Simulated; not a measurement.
A15 Mo₃Si, treated with r²SCAN (PAW).

Settings: plane-wave cutoff 600 eV, 14×14×14 k mesh, Fermi–Dirac smearing of width 0.059 eV, no spin polarisation, scalar-relativistic PAW data made under PBE.

Computed at the level's own relaxed cell.

Elastic tensor (GPa, Voigt notation, ions relaxed):

```
  497.5   147.9   147.9     0.0     0.0     0.0
  147.9   497.5   147.9     0.0     0.0     0.0
  147.9   147.9   497.5     0.0     0.0     0.0
    0.0     0.0     0.0   122.3     0.0     0.0
    0.0     0.0     0.0     0.0   122.3     0.0
    0.0     0.0     0.0     0.0     0.0   122.3
```

Task: Work out the Voigt, Reuss and Hill averages of the bulk and shear moduli, Young's modulus and Poisson's ratio from the printed constants.

Result: K_V = [C11 + C22 + C33 + 2(C12 + C13 + C23)]/9 = [1492.5 + 2 × 443.7]/9 = 264.4 GPa. G_V = [1492.5 − 443.7 + 3 × 366.9]/15 = 143.3 GPa. From the compliances S = C⁻¹, K_R = 264.4 and G_R = 139.0 GPa. Hill means: K = 264.4, G = 141.2 GPa. E = 9KG/(3K + G) = 360 GPa, ν = (3K − 2G)/(6K + 2G) = 0.27, K/G = 1.87.
